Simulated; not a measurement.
Band offset of SrSe/NaBr (001) on NaBr by the potential line-up, from a (001) superlattice of 6 layers of SrSe and 6 of NaBr (both in the rock salt type), in-plane lattice that of NaBr; the cell holds Sr6Se6Na6Br6. Offsets are the edge of NaBr less that of SrSe.

All values below come from PBE (plane waves to 420 eV, PAW). Spin–orbit coupling is left out; PBE gaps are too small against experiment. Its k-point mesh 6×6×1, Fermi–Dirac width 0.01 eV.

```csv
quantity (eV),SrSe,NaBr
valence edge over the bulk's mean potential (PBE),3.410,-0.227
conduction edge over the same (PBE),5.462,3.837
```

In the superlattice the mean electrostatic potential energy in NaBr lies +1.851 eV against that in SrSe (PBE).

Work out the offsets and the type of alignment.

Valence: -0.227 − (3.410) + (+1.851) = -1.786 eV. Conduction: 3.837 − (5.462) + (+1.851) = +0.226 eV. The junction is type I (straddling).
